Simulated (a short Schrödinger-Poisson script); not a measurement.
**Symmetric double-gate stack, SiO2 on p-type Si(100)**

Structure: symmetric double-gate stack, SiO2 on p-type Si(100), at 77 K.

| layer | material | thickness (nm) | Na (cm⁻³) |
|---|---|---|---|
| 1 | SiO2 | 3 | - |
| 2 | Si | 2 | 9e15 |
| 3 | SiO2 | 3 | - |

Constants are typed, rounded textbook-type inputs, not results; the design itself was drawn at random and stands for no fabricated device. SiO2: permittivity 3.9, conduction-band edge (eV) 3.15, gap (eV) 9, electron mass (mₑ) 0.5. Si: permittivity 11.7, conduction-band edge (eV) 0, gap (eV) 1.124, Nv at 300 K (cm⁻³) 3.1e19.

Channel valleys (confinement mass, in-plane density-of-states mass, number): Δ2 0.916, 0.19, 2; Δ4 0.19, 0.417, 4. At the gates, both at one voltage, the conduction-band edge of layer 1 lies 3.67 eV − eVg above the Fermi level of the channel. Gaps are held at their typed values at every temperature. Mesh 0.03 nm at interfaces.

From a short Schrödinger-Poisson script (our own, NumPy): 1D Poisson equation in equilibrium, electrons quantum, Hartree (BenDaniel-Duke, 12 states a valley, the channel's in-plane mass for all, wave functions ending at the dielectric), parabolic valleys, classical holes, full ionisation, no traps, pinning or gate leakage.

| Vg (V) | electrons (cm⁻²) | C (μF/cm²) | Δ2 E0 (meV) | Δ2 E1 (meV) | Δ4 E0 (meV) | Δ4 E1 (meV) |
|---|---|---|---|---|---|---|
| 0.6 | 2.54e10 | 0.495 | 24.6 | 332.1 | 416.7 | 1899.4 |
| 0.7 | 1.00e12 | 1.90 | -3.1 | 303.5 | 389.0 | 1870.7 |
| 0.8 | 2.21e12 | 1.97 | -13.1 | 292.3 | 379.0 | 1859.5 |
| 0.9 | 3.45e12 | 1.99 | -21.5 | 282.7 | 370.6 | 1849.9 |
| 1 | 4.69e12 | 1.99 | -29.5 | 273.5 | 362.6 | 1840.8 |
| 1.1 | 5.94e12 | 1.99 | -37.4 | 264.4 | 354.7 | 1831.7 |
| 1.2 | 7.18e12 | 1.99 | -45.2 | 255.4 | 346.9 | 1822.6 |
| 1.3 | 8.42e12 | 1.99 | -53.1 | 246.3 | 339.1 | 1813.6 |
| 1.4 | 9.67e12 | 1.99 | -60.9 | 237.3 | 331.3 | 1804.6 |
| 1.5 | 1.09e13 | 1.99 | -68.7 | 228.3 | 323.4 | 1795.6 |
| 1.6 | 1.22e13 | 1.99 | -76.6 | 219.3 | 315.6 | 1786.6 |
| 1.7 | 1.34e13 | 1.99 | -84.4 | 210.2 | 307.8 | 1777.6 |
| 1.8 | 1.46e13 | 1.99 | -92.3 | 201.2 | 300.0 | 1768.6 |
| 1.9 | 1.59e13 | 1.99 | -100.1 | 192.2 | 292.2 | 1759.7 |
| 2 | 1.71e13 | 1.99 | -108.0 | 183.2 | 284.4 | - |

Gate voltages with under 1e6 electrons/cm² are left out.

Subbands count from the Fermi level; a dash marks a level above the dielectric's band edge. The capacitance is that of both gates.
